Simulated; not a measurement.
Start of a relaxation of (In,B)As alloy cell In5As8B3 (zinc blende start), prepared with a machine-learned potential:

```
CELL_PARAMETERS angstrom
     -0.88011     6.11561     6.11561
      5.23550     0.00000     5.23549
      5.23549     5.23549     0.00000
ATOMIC_POSITIONS crystal
  In 0.95508 0.99448 0.05595
  In 0.95508 0.99448 0.49448
  In 0.96449 0.51184 0.01184
  In 0.95509 0.55595 0.49448
  B  0.50808 0.99672 0.99760
  In 0.44281 0.01906 0.51906
  B  0.50808 0.49760 0.99760
  B  0.50808 0.49760 0.49672
  As 0.24082 0.09005 0.08456
  As 0.09821 0.13393 0.63393
  As 0.24082 0.58456 0.08456
  As 0.24082 0.58456 0.59005
  As 0.59698 0.15302 0.09697
  As 0.59698 0.15302 0.65302
  As 0.59158 0.63614 0.13614
  As 0.59698 0.59697 0.65302
```

Level of theory: PBE (plane waves to 420 eV, PAW). Scalar-relativistic, without spin–orbit coupling. Its k-point mesh 4×4×4, Fermi–Dirac width 0.01 eV.

Held fixed: nothing of the cell; free forces relaxed under 0.03 eV/Å.

Task: What does it relax into, and how much energy is released?

Result: The energy falls by 1.934 eV, and the end has space group R3m, which the start had and the run cannot lower.

```
CELL_PARAMETERS angstrom
     -0.04397     5.74017     5.74017
      5.69620     0.00000     5.69620
      5.69620     5.69620     0.00000
ATOMIC_POSITIONS crystal
  In 0.99809 0.99623 0.00944
  In 0.99809 0.99623 0.49623
  In 0.98730 0.50423 0.00423
  In 0.99809 0.50944 0.49623
  B  0.49500 0.02521 0.98990
  In 0.49832 0.00056 0.50056
  B  0.49500 0.48990 0.98990
  B  0.49500 0.48990 0.52521
  As 0.18014 0.11292 0.10347
  As 0.11905 0.12698 0.62698
  As 0.18014 0.60347 0.10347
  As 0.18014 0.60347 0.61292
  As 0.59643 0.15336 0.09685
  As 0.59643 0.15336 0.65336
  As 0.58633 0.63789 0.13789
  As 0.59643 0.59685 0.65336
```
